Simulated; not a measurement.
```
CELL_PARAMETERS angstrom
      3.94120     0.00000     0.00000
      0.00000     3.94120     0.00000
      0.00000     0.00000    21.95082
ATOMIC_POSITIONS crystal
  Mg 0.00000 0.00000 0.00039
  Se 0.50000 0.50000 0.00194
  Mg 0.50000 0.50000 0.12659
  Se 0.00000 0.00000 0.12585
  Mg 0.00000 0.00000 0.25042
  Se 0.50000 0.50000 0.25085
  Mg 0.50000 0.50000 0.37556
  Se 0.00000 0.00000 0.37513
  Mg 0.00000 0.00000 0.49939
  Se 0.50000 0.50000 0.50013
  Mg 0.50000 0.50000 0.62558
  Se 0.00000 0.00000 0.62403
  Sc 0.00000 0.00000 0.75205
  As 0.50000 0.50000 0.75008
  Sc 0.50000 0.50000 0.87393
  As 0.00000 0.00000 0.87590
```

Level of theory: PBE (plane waves to 420 eV, PAW). No spin–orbit coupling. Its k-point mesh 9×9×2, Fermi–Dirac width 0.05 eV.

Question: This cell holds two materials in layers. Name them, and give its gap.

Answer: A (001) superlattice of 6 layers of MgSe and 2 of ScAs (both in the rock salt type), in-plane lattice that of BaO; the cell holds Mg6Se6Sc2As2.
- strain of bulk MgSe held on this lattice, in plane and along the normal: +1.20 %, then -0.70 %
- strain of bulk ScAs held on this lattice, in plane and along the normal: +1.64 %, then -0.57 %
- PBE gap of the superlattice by band count: none or nearly none, so that it is metallic at this level
